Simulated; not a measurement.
Start of a relaxation of (Si)2/(GaP)2 zinc blende (110) superlattice on Si:

```
CELL_PARAMETERS angstrom
      3.86904     0.00000     0.00000
      0.00000     5.46735     0.00000
      0.00000     0.00000     7.78618
ATOMIC_POSITIONS crystal
  Si 0.00000 0.00000 0.00000
  Si 0.50000 0.25000 0.00000
  Si 0.50000 0.50000 0.24846
  Si 0.00000 0.75000 0.24846
  Ga 0.00000 0.00000 0.49846
  P  0.50000 0.25000 0.49846
  Ga 0.50000 0.50000 0.75000
  P  0.00000 0.75000 0.75000
```

Level of theory: PBE (plane waves to 420 eV, PAW). Spin–orbit coupling is left out. Its k-point mesh 6×5×3, Fermi–Dirac width 0.01 eV.

Held fixed: cell quantities a, b, angles; free forces relaxed under 0.02 eV/Å.

**Question.** What does it relax into, and how much energy is released?

**Answer.** The energy falls by 0.142 eV, and the end has space group Pmn2_1, which the start had and the run cannot lower.

```
CELL_PARAMETERS angstrom
      3.86904     0.00000     0.00000
      0.00000     5.46735     0.00000
      0.00000     0.00000     7.77669
ATOMIC_POSITIONS crystal
  Si 0.00000 0.98761 0.99968
  Si 0.50000 0.23559 0.00190
  Si 0.50000 0.48761 0.24878
  Si 0.00000 0.73559 0.24655
  Ga 0.00000 0.00962 0.49308
  P  0.50000 0.26719 0.49846
  Ga 0.50000 0.50962 0.75537
  P  0.00000 0.76719 0.74999
```
